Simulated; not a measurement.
Step 2 of the relaxation of Ru vacancy + Zr on the Ru site in hcp Ru, charge 0: positions (Å) and forces (eV/Å). These are PBE, PAW (plane waves to 420 eV) values and carry that method's errors. 4×4×4 shifted k-points, no spin polarisation. The relaxation began from host sites. No random moves were made, so the site's symmetry is held.

```
47
Lattice="8.1642 0.0000 0.0000 0.0000 9.4272 0.0000 0.0000 0.0000 8.5861" Properties=species:S:1:pos:R:3:forces:R:3 pbc="T T T"
Ru    -0.0805     3.0976     3.3234    0.3547    0.3172   -0.4888
Ru     1.3361     0.8367     3.2114    0.1418   -0.0122   -0.1330
Zr     1.2569     3.7912     1.0733    0.1312   -0.1735    0.0000
Ru     0.0152     1.5381     5.3663   -0.1009   -0.0986    0.0000
Ru    -0.0805     3.0976     7.4092    0.3547    0.3172    0.4888
Ru     1.3361     0.8367     7.5212    0.1418   -0.0122    0.1330
Ru     1.3519     3.9208     5.3663    0.0445    0.1482    0.0000
Ru    -0.0355     6.3449     1.0733    0.4045   -0.3830    0.0000
Ru     0.0023     7.9054     3.2263   -0.0039   -0.4035   -0.0264
Ru     1.3536     5.5341     3.2760    0.0816   -0.0469   -0.3360
Ru     1.3541     8.6813     1.0733    0.0731   -0.1527    0.0000
Ru    -0.0257     6.3058     5.3663    0.0740   -0.0205    0.0000
Ru     0.0023     7.9054     7.5063   -0.0039   -0.4035    0.0264
Ru     1.3536     5.5341     7.4566    0.0816   -0.0469    0.3360
Ru     1.3685     8.6588     5.3663    0.0209    0.0652    0.0000
Ru     2.8512     1.4621     1.0733   -0.4592    0.7529    0.0000
Ru     2.7378     3.0946     3.2989   -0.0110    0.2933   -0.3325
Ru     4.1151     0.7550     3.2382   -0.1521    0.1549   -0.0528
Ru     4.1204     3.9303     1.0733   -0.6426   -0.0438    0.0000
Ru     2.7122     1.5260     5.3663    0.0859   -0.0586    0.0000
Ru     2.7378     3.0946     7.4337   -0.0110    0.2933    0.3325
Ru     4.1151     0.7550     7.4944   -0.1521    0.1549    0.0528
Ru     4.0935     3.9369     5.3663    0.0058    0.0913    0.0000
Ru     2.7324     6.3678     1.0733   -0.2013   -0.4953    0.0000
Ru     2.7219     7.8812     3.2236    0.0152   -0.3100   -0.0237
Ru     4.0667     5.4979     3.2165   -0.0434    0.0806   -0.0602
Ru     4.1054     8.6346     1.0733   -0.0570   -0.1220    0.0000
Ru     2.7383     6.2971     5.3663    0.0147    0.0210    0.0000
Ru     2.7219     7.8812     7.5090    0.0152   -0.3100    0.0237
Ru     4.0667     5.4979     7.5161   -0.0434    0.0806    0.0602
Ru     4.0948     8.6346     5.3663   -0.0367   -0.0721    0.0000
Ru     5.4415     1.5401     1.0733    0.1498    0.3911    0.0000
Ru     5.4425     3.1184     3.2362   -0.1158    0.3018   -0.0350
Ru     6.8400     0.8030     3.2177   -0.0535    0.0202   -0.0154
Ru     6.7043     3.9152     1.0733    0.5112    0.1788    0.0000
Ru     5.4590     1.5607     5.3663   -0.0224   -0.0376    0.0000
Ru     5.4425     3.1184     7.4964   -0.1158    0.3018    0.0350
Ru     6.8400     0.8030     7.5149   -0.0535    0.0202    0.0154
Ru     6.8032     3.9458     5.3663   -0.3418    0.1741    0.0000
Ru     5.4701     6.3073     1.0733   -0.0984   -0.3679    0.0000
Ru     5.4583     7.8525     3.2195   -0.0789   -0.0945    0.0363
Ru     6.8078     5.5049     3.2203    0.0737   -0.0629   -0.0389
Ru     6.8286     8.6704     1.0733   -0.0336   -0.0789    0.0000
Ru     5.4455     6.2888     5.3663   -0.0146   -0.1444    0.0000
Ru     5.4583     7.8525     7.5131   -0.0789   -0.0945   -0.0363
Ru     6.8078     5.5049     7.5123    0.0737   -0.0629    0.0389
Ru     6.7952     8.6617     5.3663    0.0743   -0.0520    0.0000
```

The cell's energy here lies 0.16 eV above the relaxed end, reached after 6 steps.
